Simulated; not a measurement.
Starting geometry of a relaxation of a model of amorphous Hf₁₉O₃₆, as an ab initio quench left it, thermal displacements included (the thermostat lags, so the frame can be far hotter than the set 300 K). It is a model cell: composition and starting density were chosen by hand, and all elements were melted together. Formal charges leave 4 electrons over.

```yaml
crystal:
  lattice:
    - [8.99197, 0.00000, 0.00000]
    - [0.00000, 8.99197, 0.00000]
    - [0.00000, 0.00000, 8.99197]
  atoms:
    - { symbol: Hf, position: [0.29948, 0.93178, 0.81218] }
    - { symbol: Hf, position: [0.11062, 0.62254, 0.82452] }
    - { symbol: Hf, position: [0.00213, 0.03077, 0.92669] }
    - { symbol: Hf, position: [0.59065, 0.02774, 0.03469] }
    - { symbol: Hf, position: [0.79359, 0.51509, 0.64147] }
    - { symbol: Hf, position: [0.41240, 0.49482, 0.64977] }
    - { symbol: Hf, position: [0.68506, 0.65300, 0.95748] }
    - { symbol: Hf, position: [0.81511, 0.78748, 0.29998] }
    - { symbol: Hf, position: [0.77121, 0.17831, 0.37091] }
    - { symbol: Hf, position: [0.21797, 0.86159, 0.16234] }
    - { symbol: Hf, position: [0.61098, 0.19115, 0.71890] }
    - { symbol: Hf, position: [0.10805, 0.59970, 0.42534] }
    - { symbol: Hf, position: [0.10249, 0.97897, 0.49934] }
    - { symbol: Hf, position: [0.07539, 0.25945, 0.68191] }
    - { symbol: Hf, position: [0.93638, 0.42280, 0.08686] }
    - { symbol: Hf, position: [0.56463, 0.86005, 0.56957] }
    - { symbol: Hf, position: [0.27816, 0.28988, 0.99759] }
    - { symbol: Hf, position: [0.44823, 0.52101, 0.28093] }
    - { symbol: Hf, position: [0.37897, 0.19835, 0.41777] }
    - { symbol: O, position: [0.02233, 0.25757, 0.92547] }
    - { symbol: O, position: [0.33473, 0.32162, 0.21467] }
    - { symbol: O, position: [0.10987, 0.81423, 0.94526] }
    - { symbol: O, position: [0.77003, 0.09440, 0.89968] }
    - { symbol: O, position: [0.35546, 0.95345, 0.55441] }
    - { symbol: O, position: [0.51425, 0.56232, 0.06331] }
    - { symbol: O, position: [0.10355, 0.77487, 0.58511] }
    - { symbol: O, position: [0.39619, 0.88954, 0.01872] }
    - { symbol: O, position: [0.85761, 0.59956, 0.43237] }
    - { symbol: O, position: [0.09870, 0.04595, 0.72207] }
    - { symbol: O, position: [0.28440, 0.66522, 0.30357] }
    - { symbol: O, position: [0.15378, 0.20821, 0.46861] }
    - { symbol: O, position: [0.03445, 0.47774, 0.63642] }
    - { symbol: O, position: [0.82215, 0.29347, 0.58231] }
    - { symbol: O, position: [0.88088, 0.98441, 0.42108] }
    - { symbol: O, position: [0.28031, 0.45724, 0.46509] }
    - { symbol: O, position: [0.02784, 0.78263, 0.27760] }
    - { symbol: O, position: [0.04987, 0.47061, 0.26501] }
    - { symbol: O, position: [0.30754, 0.69043, 0.75844] }
    - { symbol: O, position: [0.66981, 0.06639, 0.56208] }
    - { symbol: O, position: [0.78345, 0.57285, 0.12956] }
    - { symbol: O, position: [0.25077, 0.37226, 0.77143] }
    - { symbol: O, position: [0.52641, 0.63267, 0.52321] }
    - { symbol: O, position: [0.58911, 0.36041, 0.40103] }
    - { symbol: O, position: [0.87301, 0.53974, 0.87193] }
    - { symbol: O, position: [0.14842, 0.50205, 0.00506] }
    - { symbol: O, position: [0.63033, 0.43610, 0.76468] }
    - { symbol: O, position: [0.84296, 0.23527, 0.17647] }
    - { symbol: O, position: [0.47810, 0.21762, 0.96518] }
    - { symbol: O, position: [0.60793, 0.80944, 0.34383] }
    - { symbol: O, position: [0.56862, 0.08917, 0.26281] }
    - { symbol: O, position: [0.74294, 0.84091, 0.03983] }
    - { symbol: O, position: [0.43955, 0.26019, 0.63626] }
    - { symbol: O, position: [0.50709, 0.97187, 0.79200] }
    - { symbol: O, position: [0.69663, 0.72767, 0.72461] }
    - { symbol: O, position: [0.24947, 0.02153, 0.31107] }
```

All values below come from PBE, scalar-relativistic without spin-orbit coupling (plane waves to 420 eV, PAW). Sampling: the zone centre alone; Fermi-Dirac width 0.02 eV; no spin polarisation. The cell may change its shape at fixed volume.

Bonds are counted up to Hf-Hf 3.34 Å, Hf-O 2.62 Å, O-O 1.58 Å. Two cations that share two anions don't count as bonded, nor two that share one unless they lie closer than Hf-Hf 3.25 Å.

Q: What does the relaxation do?

A: The energy falls by 163 meV/atom in 29 steps, and the largest force component goes from 5.13 to 0.014 eV/Å. The calculation finished and met its thresholds. Stress components of up to 2.4 GPa stay. Mean coordination at one set of cut-offs (metal atoms count anions alone where O, N, F or Cl are present): Hf 5.95 to 6.11, O 3.14 to 3.22. A later run seeded with moments lost them.

Q: Which 6 atoms move most, and how (Å, apart from the cell's own change and a common shift)?

A: 
```
atom     dx     dy    dz
----  -----  -----  ----
O40    0.62   0.47  0.06
Hf18   0.40   0.54  0.22
O37   -0.27  -0.34  0.33
O36    0.32   0.11  0.41
O25    0.37   0.17  0.23
O24   -0.12  -0.40  0.20
```
